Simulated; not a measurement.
Structure of amorphous Mo$_{20}$Si$_{10}$N$_{20}$ (periodic cell):

```
Mo2N2Si
1.0
    8.30458     0.18827     0.25151
    0.18827     8.69269     0.33232
    0.25151     0.33232     8.38952
Mo Si N
20 10 20
Cartesian
  2.23208   8.16653   5.73390
  4.83520   7.66673   1.80164
  2.78766   4.39444   7.83188
  1.02165   6.90811   7.73844
  6.70278   8.16009   7.09471
  8.33806   4.01265   7.59818
  2.17819   3.01194   5.67411
  4.67394   4.53728   3.59065
  0.22121   2.22371   1.44126
  8.53559   8.64656   2.27014
  3.92347   1.13371   7.80280
  5.43956   2.34625   5.44729
  1.33482   1.22294   7.73067
  4.21527   7.03554   7.43801
  6.71774   1.59715   8.50716
  5.03887   7.92303   4.73519
  7.49013   3.70298   3.93794
  5.74057   1.33425   2.97270
  8.21503   1.38120   4.29156
  5.50717   4.31137   7.61050
  0.40469   5.89683   4.74823
  6.30590   5.99838   5.49351
  4.36897   5.21971   1.17336
  3.30387   5.56132   5.55108
  2.91872   7.55839   3.37143
  6.59892   6.25184   2.98863
  6.27912   3.62524   1.51026
  2.45585   7.62828   0.88364
  2.67639   2.83141   2.39945
  1.31742   5.49114   1.73272
  5.89600   4.30300   5.19376
  2.28434   2.20891   0.77692
  2.11821   6.35638   4.47975
  0.48571   4.23299   5.37822
  4.02250   2.49329   3.46808
  3.94976   2.98888   6.77508
  6.53745   8.05048   2.97551
  1.15583   2.78648   3.22736
  4.10382   8.84576   6.31340
  6.23632   6.15695   7.26812
  0.70003   4.67119   0.33695
  2.85717   4.59238   2.05449
  4.81864   0.97485   1.12540
  8.19055   8.72698   8.53896
  1.11229   1.24791   5.72522
  6.47704   0.64826   5.05484
  1.52825   8.63539   3.53787
  6.78714   2.79931   6.99324
  8.51796   7.44356   6.16019
  8.35239   5.82770   3.19954
```

Computed with PBE, scalar-relativistic without spin-orbit coupling (plane waves to 420 eV, PAW). Neutral PBE cell, which sets geometry, pressure and energy: sampling: a 2×2×2 Γ-centred mesh; Fermi-Dirac width 0.1 eV; no spin polarisation. The usual formal charges leave 100 electrons over, so the level spacing at the Fermi energy parts defect or band states and needn't be the band gap.

It comes from a melt-quench run on a machine-learned potential (CHGNet), relaxed afterwards by DFT. N atoms were pushed apart under 1.9 Å during the dynamics, to hinder bonds among them. The hot cell started wider than the set density and was brought back towards it in steps. It is the lowest in DFT energy of 2 quenches. It is a model cell: composition and starting density were chosen by hand, and all elements were melted together. No dispersion term was used. Its density started from a set value of 7.73 and ended at 6.82 g/cm³. The quench (nominally 450 K/ps over its main leg) was far faster than any real one, so the model tends to hold more defects than a real film. Values belong to this one cell and scatter from quench to quench. Volume and shape were free in the relaxation.

Task: Give the pressure, the energy against reference phases and the spacing of the highest filled and lowest empty levels.

Result: 
The pressure on a 2×2×2 Γ-centred mesh comes out as 0.16 GPa and the largest force and stress component on that mesh (the relaxation ran on one k-point at (1/4, 1/4, 1/4)) is 0.33 eV/Å and 0.4 GPa. The energy relative to beta Si3N4 + MoN (P6_3mc) + bcc Mo (lowest mix at this level among the phases computed, not always the ambient ones) is 0.477 eV/atom and the level spacing at the Fermi energy on a 2×2×2 Γ-centred mesh (PBE) comes out as within the smearing (under twice its width).

Neighbours within Mo-Mo 3.04 Å, Mo-Si 2.74 Å, Mo-N 2.54 Å, Si-Si 2.60 Å, Si-N 2.06 Å, N-N 1.70 Å count as bonded. Two cations that share two anions don't count as bonded, nor two that share one unless they lie closer than Mo-Mo 2.95 Å, Mo-Si 2.66 Å, Si-Si 2.38 Å.
